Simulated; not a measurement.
Start from SnTe in the rock salt structure (space group Fm-3m, No. 225; a = 6.409 Å). Axes: x, y, z lie along the cube axes.

(Cell as relaxed with PBE.)

Levels (PAW): PBE (420 eV, no spin-orbit coupling); r2SCAN (500 eV, no spin-orbit coupling).

Each level relaxes its own structure.

```
base                      PBE    r2SCAN
-------------------  --------  --------
volume per atom      32.91 Å³  32.30 Å³
lattice parameter a   6.409 Å   6.370 Å
band gap              0.05 eV   0.13 eV
```

One thing is altered: strain tensor (xx, yy, zz, yz, xz, xy) = (+1.27, +0.82, −0.71, +1.22, +0.28, +0.02) %, atoms relaxed at fixed cell.

| quantity | PBE | r2SCAN |
|---|---|---|
| pressure (mean of the normal stresses, compression positive) | -0.5 GPa | -0.5 GPa |
| energy relative to the base (free energy F) | +4.2 meV/atom | +4.6 meV/atom |
| shortest interatomic distance | 3.182 Å | 3.162 Å |
| band gap | zero | zero |

PBE's energy relative to the base lies 0.4 meV/atom below r2SCAN's; PBE's shortest interatomic distance lies 0.020 Å above r2SCAN's (0.6 %); the two agree on the pressure and band gap. Neither level is exact; r2SCAN is the comparison here, not a measurement.

Spin-orbit coupling, missing from the scalar runs, can matter with Te. No phonon test of stability was made. All final runs are without spin polarisation. The zero or small gap of SnTe can change with the level of theory.
